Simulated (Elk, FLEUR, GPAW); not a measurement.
**Gd₂In (P6_3/mmc, 6 atoms in the cell) computed with different codes at matched settings**

Self-consistent single point.

```xyz
6
Lattice="5.4422 0.0000 0.0000 -2.7211 4.7131 0.0000 0.0000 0.0000 6.7569" Properties=species:S:1:pos:R:3 pbc="T T T"
Gd     0.0000     3.1421     5.0677
Gd     2.7211     1.5710     1.6892
Gd     0.0000     0.0000     0.0000
Gd     0.0000     0.0000     3.3784
In     2.7211     1.5710     5.0677
In     0.0000     3.1421     1.6892
```
Moments meant for the start (each program seeds them in its own way; μB, in the order of the atoms Gd Gd Gd Gd In In): 7.0 7.0 7.0 7.0 0.0 0.0.

All programs got the same cell, k-point mesh and kind of occupations, and the same starting moments (in FLEUR's words: jspins = 2; fermiSmearingEnergy = 0.00367493 Htr; mesh (inpgen div1-3) = 4 4 3); potentials, basis and cutoffs are each program's usual ones.

| code | model | size of the net moment (μB/atom) | cutoff |
|---|---|---|---|
| FLEUR | LDA (Perdew-Zunger), all-electron FLAPW (FLEUR), scalar-relativistic valence | 4.83 | Kmax 3.8 1/bohr |
| GPAW | LDA (Perdew-Wang 92), GPAW PAW datasets LDA (gpaw-data 1.0.1) | 0.04 | 800 eV |
| Elk | LDA (PW92), all-electron FP-LAPW, Elk's shipped species files, APW+lo basis with extra local orbitals | 4.82 | rgkmax 7.5 |

The net moments differ, which can mean other magnetic states; other values may part for that reason too.

The spread over the programs that give each value: size of the net moment within 4.79 μB/atom.

The starting cell comes from a database of computed structures (which also holds hypothetical and non-ambient phases and stackings), without a prior relaxation at this level. On FLEUR's run: Spin-orbit coupling is off. The magnetic order is the one reached from the typed start; others were not searched systematically. With U or open f shells several self-consistent states can exist. The f electrons are in the valence without U or exact exchange, which can misplace them near the Fermi level. Spin-orbit terms, which matter for f shells, are left out. Values depend on the basis (sphere radii, cutoffs, local orbitals), which need not be converged.

Task: Why do the programs differ, and what cannot be compared?

Result: The programs ended in different magnetic orders from the same ferromagnetic start. In FLEUR and Elk all four Gd moments (about 7 μB each) stay parallel. In GPAW the first two Gd atoms carry about 6.8 μB and the other two about −6.9 μB, so the net moment nearly cancels. The spread in net moment therefore compares two states and does not measure the effect of potentials, basis or cutoff. The zero of total energies and Fermi levels follows the potentials and each program's conventions, so they are not compared here. FLEUR and Elk treat all electrons, but the usual bases taken here (sphere radii, linearisation, local orbitals, empty states) were not tested for convergence, so the values are no reference for the others. Site moments depend on each program's spheres or projections; the total moment of the cell does not.

Left out of this page: unnamed code (with a known weakness of the program); Quantum ESPRESSO (stopped by limits of time or memory).
